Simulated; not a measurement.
A computed series for Eu: thickness series

The reference is Eu in the bcc (W type) structure (space group Im-3m, No. 229; a = 4.447 Å; ferromagnetic). Axes: x, y, z lie along the cube axes.

Free-standing slabs (1 atom(s) a layer) normal to [110] with 15 Å of vacuum; in-plane cell held at bulk.

Level of theory: r2SCAN (PAW; 500 eV plane waves; spin-orbit coupling left out).

Notes on the quantities. layer's space group: with vacuum.

```json
[
 {"change": "base", "shortest interatomic distance": "3.851 Å", "layer's space group": "–", "thickness between the outermost nuclei": "–", "largest site moment": "7.32 μB"},
 {"change": "1 layer", "shortest interatomic distance": "3.851 Å", "layer's space group": "Cmmm (No. 65)", "thickness between the outermost nuclei": "–", "largest site moment": "7.35 μB"},
 {"change": "2 layers", "shortest interatomic distance": "(withheld)", "layer's space group": "Cmme (No. 67)", "thickness between the outermost nuclei": "2.81 Å", "largest site moment": "7.29 μB"},
 {"change": "3 layers", "shortest interatomic distance": "(withheld)", "layer's space group": "Cmmm (No. 65)", "thickness between the outermost nuclei": "6.17 Å", "largest site moment": "7.30 μB"},
 {"change": "4 layers", "shortest interatomic distance": "3.763 Å", "layer's space group": "Cmme (No. 67)", "thickness between the outermost nuclei": "9.27 Å", "largest site moment": "7.31 μB"},
 {"change": "5 layers", "shortest interatomic distance": "3.700 Å", "layer's space group": "Cmmm (No. 65)", "thickness between the outermost nuclei": "12.34 Å", "largest site moment": "7.30 μB"},
 {"change": "6 layers", "shortest interatomic distance": "3.774 Å", "layer's space group": "Cmme (No. 67)", "thickness between the outermost nuclei": "15.61 Å", "largest site moment": "7.31 μB"}
]
```

Fill in the withheld entries from the trend.


- 2 layers, shortest interatomic distance: 3.587 Å
- 3 layers, shortest interatomic distance: 3.803 Å

The magnetic state is the one reached from the starting moments; the real material's order can differ, and small cells can't hold many antiferromagnetic ones. The state of the 4f shell was not checked for lower solutions. Whether these cells are dynamically stable was not tested.
